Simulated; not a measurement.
Start of a relaxation of a bare wurtzite InN nanowire along [0001], 12 atoms a period:

```xyz
12
Lattice="15.0000 0.0000 0.0000 0.0000 15.5000 0.0000 0.0000 0.0000 5.7900" Properties=species:S:1:pos:R:3 pbc="T T T"
In     5.7100     6.7165     0.0000
N      5.7100     6.7165     2.1770
In     5.7100     8.7835     2.8950
N      5.7100     8.7835     5.0720
In     7.5000     5.6831     2.8950
N      7.5000     5.6831     5.0720
In     7.5000     9.8169     0.0000
N      7.5000     9.8169     2.1770
In     9.2900     6.7165     0.0000
N      9.2900     6.7165     2.1770
In     9.2900     8.7835     2.8950
N      9.2900     8.7835     5.0720
```

These are PBE (plane waves to 420 eV, PAW) values and carry that method's errors. Mesh 1×1×6. No spin polarisation, so a magnetic state wasn't tested. Isolated but for its images some 11 Å away. An idealised model, cut from the bulk lattice. Values not marked SOC lack spin–orbit coupling. On relaxing, bonds broke or formed, so the name tells the start alone. Fermi–Dirac width 0.02 eV. Atoms and the period are free.

Problem. What does it relax into, and how much energy is released?

Solution. The free energy falls by 1.194 eV a period.

```xyz
12
Lattice="15.0000 0.0000 0.0000 0.0000 15.5000 0.0000 0.0000 0.0000 5.6382" Properties=species:S:1:pos:R:3 pbc="T T T"
In     5.8711     6.8095     0.0184
N      5.6303     6.6706     2.1016
In     5.8711     8.6905     2.8375
N      5.6303     8.8294     4.9207
In     7.5000     5.8691     2.8375
N      7.5000     5.5911     4.9207
In     7.5000     9.6309     0.0184
N      7.5000     9.9089     2.1016
In     9.1289     6.8095     0.0184
N      9.3697     6.6706     2.1016
In     9.1289     8.6905     2.8375
N      9.3697     8.8294     4.9207
```
